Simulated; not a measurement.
**In2HgTe4, response to strain**

Base system: In$_{2}$HgTe$_{4}$ (space group I-4, No. 82; a = 6.2314 Å, c = 12.4046 Å).

Strains are applied to the cell and any free atomic positions relax.

Computed with PBEsol, no spin-orbit coupling.

Notes on the quantities. energy relative to the base: free energy F.

| variant | band gap | electron mass | shortest interatomic distance | energy relative to the base |
|---|---|---|---|---|
| base | 0.50 eV | 0.096 mₑ along c, 0.047 mₑ across (at Γ) | 2.805 Å | 0 meV/atom |
| isotropic strain −3.00 % | 0.47 eV | 0.13 mₑ along c, 0.039 mₑ across (at Γ) | 2.762 Å | +27 meV/atom |
| isotropic strain −2.25 % | 0.48 eV | 0.11 mₑ along c, 0.041 mₑ across (at Γ) | 2.774 Å | +15 meV/atom |
| isotropic strain −1.50 % | 0.49 eV | 0.11 mₑ along c, 0.043 mₑ across (at Γ) | 2.785 Å | +6.2 meV/atom |
| isotropic strain −0.75 % | 0.49 eV | 0.10 mₑ along c, 0.045 mₑ across (at Γ) | 2.796 Å | +1.5 meV/atom |

Spin-orbit coupling, missing from the scalar runs, can matter with Hg and Te. Effective masses come from finite differences of ±0.01 Å⁻¹. No phonon test of stability was made.
